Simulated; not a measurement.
Unnamed-code run on BiTeBr (P3m1, 3 atoms in the cell): self-consistent single point.

Method: LDA (PW92), default PAW files made with PBE (plane waves; the unnamed code).

The change in words: 1 x 1 x 1 supercell, one Br atom moved by 0.02 angstrom along z. Reference geometry:
```
CELL_PARAMETERS angstrom
      4.29670     0.00000     0.00000
     -2.14835     3.72105     0.00000
      0.00000     0.00000     6.78735
ATOMIC_POSITIONS crystal
  Bi 0.00000 0.00000 0.00615
  Te 0.33333 0.66667 0.26093
  Br 0.66667 0.33333 0.73292
```

Reference input (self-consistent single point, DFT, LDA (PW92), plane waves, default PAW files made with PBE): basis.ecutwfc = 30.9 Ry; kpoints.mp_grid.grid = 7 7 4; hamiltonian.xc = lda; hamiltonian.pseudopotentials = {kind: paw} (the program's default PAW files); scf.occupations.method = fermi_dirac; scf.occupations.width = 0.0007 Ry. This run's input differs from it in these lines:

Unnamed-code input:
```diff
@@ -8,3 +8,3 @@
     - { symbol: Te, position: [0.33333300, 0.66666700, 0.26093000] }
-    - { symbol: Br, position: [0.66666700, 0.33333300, 0.73292000] }
+    - { symbol: Br, position: [0.66666700, 0.33333300, 0.73586700] }
 basis:
```

The program printed (abridged):

```
SCF iter   1: F=—  HF=-21608.213261 eV  |F-HF|=—  |Δ(HF+E_count)|=         —  Δρ=3.87e-3  dr2=1.43e-2  ethr=1.77e-3  ⟨swp⟩=7.9  Hψ=3465  notcnv=0
all-band conjugate gradients solve this SCF's bands
preconditioner: auto → Resta (q_TF=auto, 2.291 Å⁻¹)
SCF iter   2: F=—  HF=-21608.208818 eV  |F-HF|=—  |Δ(HF+E_count)|=   4.44e-3  Δρ=2.04e-3  dr2=2.56e-3  ethr=3.76e-5  ⟨swp⟩=3.4  Hψ=1291  notcnv=0
   [... lines left out ...]
SCF iter   4: F=—  HF=-21608.208383 eV  |F-HF|=—  |Δ(HF+E_count)|=   4.03e-5  Δρ=1.25e-4  dr2=2.86e-5  ethr=1.15e-6  ⟨swp⟩=1.1  Hψ=664  notcnv=0
SCF iter   5: F=—  HF=-21608.208390 eV  |F-HF|=—  |Δ(HF+E_count)|=   7.50e-6  Δρ=2.97e-5  dr2=1.67e-6  ethr=7.53e-8  ⟨swp⟩=2.9  Hψ=1160  notcnv=0
SCF iter   6: F=—  HF=-21608.208391 eV  |F-HF|=—  |Δ(HF+E_count)|=   4.37e-7  Δρ=1.24e-5  dr2=3.90e-7  ethr=4.39e-9  ⟨swp⟩=2.0  Hψ=1176  notcnv=0
SCF iter   7: F=-21608.208391 eV  HF=-21608.208391 eV  |F-HF|=1.55e-9  |Δ(HF+E_count)|=   2.98e-8  Δρ=3.77e-6  dr2=2.32e-8  ethr=2.63e-10  ⟨swp⟩=6.8  Hψ=3023  notcnv=0
SCF 1 converged in 7 iterations: F = -21608.208391 eV  dr2 = 2.32e-8
Free energy (F): -21608.208391 eV
Internal energy: -21608.208391 eV  (E = F + TS)
E sigma→0 (E₀):  -21608.208391 eV
Fermi energy:    5.957635 eV
--- Forces (eV/Å), atoms counted from 1 ---
  atom   1  Bi    -0.00000000    -0.00000000     0.01969848
  atom   2  Te    -0.00000000    -0.00000000    -0.09957774
  atom   3  Br     0.00000000     0.00000000     0.07986278
--- Stress (GPa, compression-positive) ---
       -1.782422      -0.000000      -0.000000
       -0.000000      -1.782422       0.000000
       -0.000000       0.000000      -1.784982
  P = ⅓ Tr σ = -1.7833 GPa (-17.833 kbar)
  The stress holds the Pulay correction. Without it, at fixed plane waves, as pw.x and ABINIT print it: P = -1.8106 GPa
```

The run converged in 7 iterations. Against the reference run the free energy stays essentially unchanged (within 1 meV/atom), the pressure goes from -1.93 to -1.78 GPa, the largest force goes from 0.136 to 0.100 eV/Å and the gap on the mesh goes from 1.152 to 1.162 eV.

The starting cell comes from a database of computed structures (which also holds hypothetical and non-ambient phases and stackings), without a prior relaxation at this level. Its lattice was rescaled by up to half a per cent. For this run, on top of that: 1 x 1 x 1 supercell, one Br atom moved by 0.02 angstrom along z. Spin-orbit coupling is off. The unnamed code's pressure includes its estimate of the finite-basis (Pulay) stress.
